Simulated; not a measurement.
rock salt CaO, (001) cell, strained to LuN (held in plane at the lattice of LuN): strain -1.44 and -1.44 % in plane, +0.84 % along the normal after relaxing.

```
CELL_PARAMETERS angstrom
      3.36711     0.00000     0.00000
      0.00000     3.36711     0.00000
      0.00000     0.00000     4.87180
ATOMIC_POSITIONS crystal
  Ca 0.00000 0.00000 0.00000
  O  0.50000 0.50000 0.00000
  Ca 0.50000 0.50000 0.50000
  O  0.00000 0.00000 0.50000
```

Levels used, each named beside its values: PBE (plane waves to 420 eV, PAW); HSE06 (plane waves to 420 eV, PAW). Geometries and values that name no level are of the first. Scalar-relativistic, without spin–orbit coupling; PBE gaps are too small against experiment. Its k-point mesh 9×9×6, Fermi–Dirac width 0.01 eV. HSE06 ran on meshes of its own (6×6×4); its edges and gaps are taken over the mesh and over extra points off it, mostly where PBE has its edges.

All levels ran on one geometry.

```
level   mesh  gap (eV)  valence edge over the mean potential (eV)  conduction edge (eV)
-----  -----  --------  -----------------------------------------  --------------------
PBE    9×9×6      3.61                                       3.94                  7.55
HSE06  6×6×4       ___                                        ___                   ___
```

Q: Fill in the missing entries.

A: 
- HSE06, gap (eV): 5.28
- HSE06, valence edge over the mean potential (eV): 2.86
- HSE06, conduction edge (eV): 8.14
